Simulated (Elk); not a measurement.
A self-consistent single point of SiO₂ (P4_2/mnm, 6 atoms in the cell) with Elk.

Method: PBE, all-electron FP-LAPW, Elk's shipped species files, default APW+lo basis in Elk.

The change in words: lattice scaled by 0.98. Reference geometry:
```xyz
6
Lattice="4.1621 0.0000 0.0000 0.0000 4.1621 0.0000 0.0000 0.0000 2.6482" Properties=species:S:1:pos:R:3 pbc="T T T"
Si     2.0810     2.0810     1.3241
Si     0.0000     0.0000     0.0000
O      2.8850     2.8850     0.0000
O      1.2771     1.2771     0.0000
O      3.3581     0.8039     1.3241
O      0.8039     3.3581     1.3241
```

Reference input (self-consistent single point, DFT, PBE, all-electron FP-LAPW, Elk's shipped species files, default APW+lo basis): xctype = 20; stype = 0; swidth = 0.0001 Ha; ngridk = 4 4 6; maxscl = 100. This run's input differs from it in these lines:

```diff
@@ -19,5 +19,5 @@
 avec
-    4.1620530000    0.0000000000    0.0000000000
-    0.0000000000    4.1620530000    0.0000000000
-    0.0000000000    0.0000000000    2.6482390000
+    4.0788120000    0.0000000000    0.0000000000
+    0.0000000000    4.0788120000    0.0000000000
+    0.0000000000    0.0000000000    2.5952740000
```

Output (repeated stretches shortened):

```
│ Self-consistent loop started │
│ Loop number : 1 │
 total energy                :     -892.325807300
│ Loop number : 2 │
 total energy                :     -892.164350909
RMS change in Kohn-Sham potential (target) :    1.894858543     (  0.1000000000E-05)
Absolute change in total energy (target)   :   0.1614563912     (  0.1000000000E-03)
│ Loop number : 3 │
 total energy                :     -891.603690146
RMS change in Kohn-Sham potential (target) :    1.790486882     (  0.1000000000E-05)
Absolute change in total energy (target)   :   0.6010248606     (  0.1000000000E-03)
│ Loop number : 4 │
   [... lines left out ...]
Absolute change in total energy (target)   :   0.4882698668E-03 (  0.1000000000E-03)
│ Loop number : 14 │
 total energy                :     -881.507649425
RMS change in Kohn-Sham potential (target) :   0.2019502569E-06 (  0.1000000000E-05)
Absolute change in total energy (target)   :   0.1257933393E-03 (  0.1000000000E-03)
│ Loop number : 15 │
 total energy                :     -881.507649983
RMS change in Kohn-Sham potential (target) :   0.6771949731E-07 (  0.1000000000E-05)
Absolute change in total energy (target)   :   0.3089090274E-04 (  0.1000000000E-03)
Convergence targets achieved

│ Loop number : 16 │

Energies :
 Fermi                       :     0.363081763337
 total energy                :     -881.507649782

Density of states at Fermi energy :   0.8346058877E-05
 (states/Hartree/unit cell)

Estimated indirect band gap :   0.2599253311
 from k-point      1 to k-point      1
Estimated direct band gap   :   0.2599253311
 at k-point      1

Charges :
 core                        :    28.00000000
 valence                     :    32.00000000
 interstitial                :    9.917138297
 muffin-tins (core leakage)
  species :    1 (Si)
   atom    1                 :    11.33527198     (  0.1318428450E-01)
   atom    2                 :    11.33527198     (  0.1318428450E-01)
  species :    2 (O)
   atom    1                 :    6.853079438     (  0.8441248120E-06)
   atom    2                 :    6.853079438     (  0.8441248120E-06)
   atom    3                 :    6.853079438     (  0.8441248120E-06)
   atom    4                 :    6.853079438     (  0.8441248120E-06)
 total in muffin-tins        :    50.08286170
 total calculated charge     :    59.97217702
 total charge                :    60.00000000
 error                       :   0.2782298138E-01

│ Self-consistent loop stopped │
```

The run converged in 16 iterations. The count includes the last loop, which Elk runs after its targets are met. Against the reference run the gap on the mesh goes from 5.942 to 7.073 eV.

The starting cell comes from a database of computed structures (which also holds hypothetical and non-ambient phases and stackings), without a prior relaxation at this level. Its lattice was rescaled by a random factor within 2.5 % of one. For this run, on top of that: lattice scaled by 0.98. Values depend on the basis (sphere radii, cutoffs, local orbitals), which need not be converged.
